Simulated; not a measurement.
The parent structure is TaN in the rock salt structure (space group Fm-3m, No. 225; a = 4.3756 Å).

Structures relaxed with DFT with PBEsol, PAW potentials and a 420 eV plane-wave cutoff, no spin-orbit coupling.

Base:

Simulated powder pattern, Cu Kα1, λ = 1.54056 Å (kinematic, ideal powder, no thermal factors, no anomalous dispersion; the 14 strongest lines at most, above 2 %, up to 2θ = 90°):

```
2θ (°)  I/Imax (%)    hkl
------  ----------  -----
35.51          100  (111)
41.23           67  (200)
59.72           45  (220)
71.44           43  (311)
75.15           15  (222)
89.52          7.8  (400)
```

It is then changed as follows: full substitution Ta → Y; the structure is relaxed again.

**Question.** How do the reflections move or split?

**Answer.** 
Simulated powder pattern, Cu Kα1, λ = 1.54056 Å (kinematic, ideal powder, no thermal factors, no anomalous dispersion; the 14 strongest lines at most, above 2 %, up to 2θ = 90°):

```csv
2θ (°),d (Å),I/Imax (%),hkl
31.89,2.804,100,(111)
36.99,2.428,93,(200)
53.31,1.717,61,(220)
63.48,1.464,44,(311)
66.66,1.402,20,(222)
78.76,1.214,9.3,(400)
87.48,1.114,20,(331)
```

The indices refer to each structure's own conventional cell; one index is shown for lines that coincide.

Stability against distortions was not tested. The final runs are not spin-polarised. This is not the structure that TaN has at room temperature and ambient pressure.
